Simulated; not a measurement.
Consider a 32-atom cell of (Ga,In)P started in the zinc blende structure, site fractions Ga 0.125, In 0.875, short-range order -0.05 in the first shell of the mixed sites (0 is random, a negative value favours unlike neighbours), space group Fmm2 at the end, an ordered arrangement that its symmetry holds. Its start:

```xyz
32
Lattice="-5.8951 5.8950 5.8951 5.8953 -5.8950 5.8953 5.8951 5.8950 -5.8951" Properties=species:S:1:pos:R:3 pbc="T T T"
In     5.8622     2.9698    -2.9818
In     5.9091    -0.0680     0.0140
Ga     5.9221    -2.9646     2.9208
In     2.9336     5.8270    -2.9614
In    -0.0563     0.0003    -0.0114
In     2.9133     2.9698    -0.0329
In     3.0039     0.0003     2.9590
In     5.8604     2.9245     2.9826
In     2.9826    -2.9705     5.8604
In    -0.0114     5.8953    -0.0563
In     0.0343     2.9698     2.9806
In     2.9590     5.8953     3.0039
In     0.0524     0.0645     5.9475
Ga     2.9208     2.9304     5.9221
In    -2.9998     5.9595     2.8953
In    -2.9145     2.9698     5.9294
P      1.4692    -1.4621     4.4205
P      7.3690     1.4688     1.4739
P      1.3800     4.3442    -1.5629
P     -1.4789     1.4576     4.4161
P      1.4738     1.4554     1.4738
P      4.4205     4.4329     1.4692
P      4.3244     1.5525     4.5185
P     -4.4167     4.4329     4.4222
P     -1.4729     4.4329     1.4784
P      1.4738     7.3504     1.4738
P      1.5677     4.3442     4.5105
P      4.5185    -4.3425     4.3244
P      1.4739     1.6487     7.3690
P      4.3322     4.3442    -4.5151
P      4.4266     1.4576    -1.4685
P      4.5105    -1.5508     1.5677
```

The mixing enthalpy is taken against the end members in the zinc blende type, relaxed in the same cell and mesh.

Computed with PBE (plane waves to 420 eV, PAW). Spin–orbit coupling is left out; PBE gaps are too small against experiment. Its k-point mesh 3×3×3, Fermi–Dirac width 0.01 eV.

```csv
end member,weight,volume per atom (Å³),PBE gap (eV)
GaP,0.125,20.88,1.57
InP,0.875,26.46,0.44
```

Predict the alloy's volume, bond lengths, mixing enthalpy and gap.


- volume per atom: 25.69 Å³
- In–P bonds: 2.576 Å on average, from 2.559 to 2.598 (56)
- Ga–P bonds: 2.422 Å on average, from 2.413 to 2.435 (8)
- mixing enthalpy per site of the mixed sublattice: 15 meV
- departure of the mean lattice parameter from Vegard's line: under 0.15 %, inside the noise of the relaxations
- PBE gap over the mesh and listed points off it: 0.52 eV
